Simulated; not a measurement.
Checking a run of the unnamed code on CdS (P1, 2 atoms in the cell). The aim is a self-consistent single point with DFT, PBE, plane waves, PAW files.

Cell that was meant: a = 4.1620 Å, b = 4.1620 Å, c = 4.1620 Å, α = 60.00°, β = 60.00°, γ = 60.00°.

Part of the input:

```yaml
# CdS
crystal:
  lattice:
    - [0.00000000, 1.55734500, 1.55734500]
    - [1.55734500, 0.00000000, 1.55734500]
    - [1.55734500, 1.55734500, 0.00000000]
  atoms:
    - { symbol: Cd, position: [0.00571300, -0.00204100, -0.00100000] }
    - { symbol: S, position: [0.24428700, 0.25204100, 0.25100000] }
```

Log, with long lists cut:

```
WARN dft: RAYON_NUM_THREADS=1 ignored (pool sized by the plan → 1); use --threads N
Pseudopotentials: kind: paw
   [... lines left out ...]
Symmetry: 1 space group operations
Space group: P1 (ITA 1), of the structure as read, at distance tolerance 2.0e-5 Å
k-points: 172 of 343 (time reversal used)
Initial density: superposition of atomic densities (chi_scale 0.1, normalization cell, long waves kept (reshape's long-wave potential 0.00 eV rms))
Initial wavefunctions: pseudopotential atomic-orbital guess
Eigensolver: davidson
Functional: x = pbe(κ = 0.804, μ = 0.2195149727645171), c = pbe(β = 0.06672455060314922)
SCF iter   1: F=—  HF=-8995.711002 eV  |F-HF|=—  |Δ(HF+E_count)|=         —  Δρ=4.12e-1  dr2=6.48e0  ethr=3.10e-3  ⟨swp⟩=5.2  Hψ=15045  notcnv=0  defer=335
all-band conjugate gradients solve this SCF's bands
   [... lines left out ...]
WARN: the bands overlap at the fill by count (13 filled at each k-point of a channel) …
SCF 1 converged in 8 iterations: F = -8995.900047 eV  dr2 = 6.15e-9
Free energy (F): -8995.900047 eV
Internal energy: -8995.900047 eV  (E = F + TS)
E sigma→0 (E₀):  -8995.900047 eV
Fermi energy:    76.398994 eV
--- Forces (eV/Å), atoms counted from 1 ---
  atom   1  Cd     2.28934485    -3.99202671    -3.08160249
  atom   2  S     -2.28937854     3.99188372     3.08143149
--- Stress (GPa, compression-positive) ---
     5805.646962     119.244967     155.620214
      119.244967    5797.493611    -102.571158
      155.620207    -102.571139    5802.472837
  P = ⅓ Tr σ = 5801.8711 GPa (58018.711 kbar)
  The stress holds the Pulay correction. Without it, at fixed plane waves, as pw.x and ABINIT print it: P = 5781.1354 GPa
```

**Question.** Is anything amiss in this input, and did it matter?

**Answer.** The run is not sound. The fault is this: lattice multiplied by the bohr radius once too often. 1 bohr is 0.529 Å, so a mix-up scales every length by 1.89 or 0.529 and the volume by 6.75 or 0.148. To fix it, give the lengths in the unit that the key or card expects. The run converged in 8 iterations without an error; against the sound input the free energy goes up by 81.0 eV/atom, the pressure goes from 1.21 to 5802 GPa, the largest force goes from 0.168 to 5.538 eV/Å and no clean gap remains on the mesh (levels overlap or are partly filled), against 1.50 eV before. The full log also holds (shortened here): “WARN: iter 1: σ=0 fill of 13 bands saw a band overlap (occupied 77.0945 eV > unoccupied 72.0285 eV) — on an unconverged iterate often a transient of an (band_overlap_at_count)”.

The sound input it was made from differs as follows (other fixes are possible):
```diff
-    - [0.00000000, 1.55734500, 1.55734500]
-    - [1.55734500, 0.00000000, 1.55734500]
-    - [1.55734500, 1.55734500, 0.00000000]
+    - [0.00000000, 2.94295500, 2.94295500]
+    - [2.94295500, 0.00000000, 2.94295500]
+    - [2.94295500, 2.94295500, 0.00000000]
```

With that input, the run converged in 7 iterations: free energy E − TS (on the zero of these files) -9157.8930 eV; top of the valence band (on the code's own zero) 6.50 eV; gap on the k-point mesh 1.50 eV; pressure 1.21 GPa; largest force (vector length) 0.168 eV/Å (DFT, PBE, plane waves, PAW files).

On the sound input: the starting cell comes from a database of computed structures (which also holds hypothetical and non-ambient phases and stackings), without a prior relaxation at this level. Its atoms were displaced at random from the sites of space group no. 216. The unnamed code's pressure includes its estimate of the finite-basis (Pulay) stress. The shifted mesh does not hold Γ, so a gap read on it misses any band edge there.
